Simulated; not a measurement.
# Response to strain in BN

Consider BN in the h-BN type structure (space group P6_3/mmc, No. 194; a = 2.5058 Å, c = 6.6162 Å; layered, stacked along the Cartesian z axis). Axes: x lies along a and z along c of the hexagonal cell.

Strains are applied to the cell and any free atomic positions relax; under biaxial strain the out-of-plane vector relaxes too; under stress the whole cell relaxes.

Level of theory: PBE-D3(BJ), no spin-orbit coupling, earlier PAW set.

Candidates:
(a) biaxial strain −1.11 %, plane normal [001], relaxed out of plane
(b) tensor shear ε_xz = −0.67 %
(c) biaxial strain +4.03 %, plane normal [001], relaxed out of plane
(d) uniaxial stress, 5 GPa compression along x

For the base:

The smallest direct gap is 4.64 eV.

**Question.** Order them by smallest direct gap, highest first.

**Answer.** (a) biaxial strain −1.11 %, plane normal [001], relaxed out of plane (4.72 eV), (d) uniaxial stress, 5 GPa compression along x (4.65 eV), (b) tensor shear ε_xz = −0.67 % (4.61 eV), (c) biaxial strain +4.03 %, plane normal [001], relaxed out of plane (4.33 eV)

Stability under load was not tested beyond the relaxation.
